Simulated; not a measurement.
**Several settings converged on a (001) slab of LaSF (cut from a parent of space group no. 129; 6 atoms in the cell)**

```
CELL_PARAMETERS angstrom
      4.02843     0.00000     0.00000
      0.00000     4.02843     0.00000
      0.00000     0.00000    18.83191
ATOMIC_POSITIONS crystal
  La 0.00000 0.50000 0.41537
  La 0.50000 0.00000 0.58462
  S  0.50000 0.00000 0.37171
  S  0.00000 0.50000 0.62829
  F  0.50000 0.50000 0.50000
  F  0.00000 0.00000 0.50000
```

Base method: LDA (PW92), default PAW files made with PBE (plane waves).

Base settings: basis.ecutwfc = 420 eV; kpoints.mp_grid.grid = 6 6 1; hamiltonian.xc = lda; hamiltonian.pseudopotentials = {kind: paw} (the program's default PAW files); scf.occupations.method = fermi_dirac; scf.occupations.width = 0.05 eV.

The count of work is k-points × plane waves × bands × iterations; it is no time. 

**The k-point mesh**

Only quantities that move along the ladder and can be compared are tabulated.

```csv
kpoints.mp_grid.grid,free energy less the last step's (meV/atom),largest difference of a force vector from the last step's (eV/Å),gap on the mesh (eV),count of work / last
2 2 1,26.47,0.035,1.918,0.083
3 3 1,3.86,0.008,1.885,0.083
4 4 1,0.90,0.002,1.773,0.17
5 5 1,0.20,0.001,1.842,0.19
6 6 1,0.03,0.000,1.815,0.28
7 7 1,0.00,0.000,1.802,0.32
8 8 1,-0.01,0.000,1.776,0.48
10 10 1,0.00,0.000,1.788,0.67
11 11 1,0.00,0.000,1.784,0.58
13 13 1,0.00,0.000,1.789,0.89
15 15 1,0.00,0.000,1.778,1.0
```

Coarsest kpoints.mp_grid.grid that holds the free energy within 5 meV/atom of the last step, with all finer ones: 3 3 1, at 0.083 of the last step's count of work; the step before is off by 26 meV/atom.

Coarsest kpoints.mp_grid.grid that holds the forces within 0.01 eV/Å of the last step, with all finer ones: 3 3 1, at 0.083 of the last step's count of work; the step before is off by 0.035 eV/Å.

The gap on the mesh jumps up and down from mesh to mesh; it is no smooth measure of convergence.

**The depth of the slab**

The mesh stays at the base's, so the ladder's end is converged at best in this setting alone.

Only quantities that move along the ladder and can be compared are tabulated.

| atoms | gap on the mesh (eV) | count of work / last |
|---|---|---|
| 6 | 1.815 | 0.092 |
| 12 | 1.526 | 0.29 |
| 18 | 1.443 | 0.62 |
| 24 | 1.410 | 1.0 |

Smallest size that holds the gap on the mesh within 0.1 eV of the last step, with all finer ones: 18; the step before is off by 0.12 eV.

On the base run: the starting cell comes from a database of computed structures (which also holds hypothetical and non-ambient phases and stackings), without a prior relaxation at this level. The slab is cut from that crystal, and its faces are unrelaxed. Its lattice was rescaled by up to half a per cent. Spin polarisation is off, though cut faces can carry moments; a gap of a slab can lie between surface states.

Keys are those of the program.
